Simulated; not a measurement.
Base system: GeSe in the GeS type structure (space group Pnma, No. 62; a = 10.5197 Å, b = 3.8237 Å, c = 4.1429 Å; layered, stacked along the Cartesian x axis). Axes: x, y, z lie along a, b, c of the conventional cell.

Perturbation: biaxial strain +1.37 %, plane normal [001], relaxed out of plane (Cartesian); in-plane vectors clamped, the third vector and the atoms free.

Levels (PAW): PBEsol-D3(BJ) (420 eV, without spin-orbit coupling); PBEsol+SOC (420 eV, with spin-orbit coupling).

The geometry is relaxed with PBEsol-D3(BJ).

- PBEsol-D3(BJ) smallest direct gap: 0.52 eV
- PBEsol-D3(BJ) gap character: indirect, k = (0, 0, 3/8) in the run's primitive reciprocal basis → k = (0, 0, 0.125) in the run's primitive reciprocal basis
- PBEsol-D3(BJ) lowest conduction level above the VBM at special points: Γ 0.13 eV; Y 0.80 eV; Z 0.89 eV; U 0.92 eV

With PBEsol+SOC at the same geometry, the smallest direct gap decreases by 0.023 eV, from 0.52 eV to 0.49 eV; the gap character remains indirect, k = (0, 0, 3/8) in the run's primitive reciprocal basis → k = (0, 0, 0.125) in the run's primitive reciprocal basis; the lowest conduction level above the VBM at special points becomes Γ 0.11 eV; Y 0.78 eV; Z 0.86 eV; U 0.90 eV (PBEsol-D3(BJ): Γ 0.13 eV; Y 0.80 eV; Z 0.89 eV; U 0.92 eV).

Single points use the geometry relaxed with PBEsol-D3(BJ). The spin-orbit shifts are approximate. Stability against distortions was not tested. A zero or small gap of GeSe can be the functional's error rather than a property of the material.
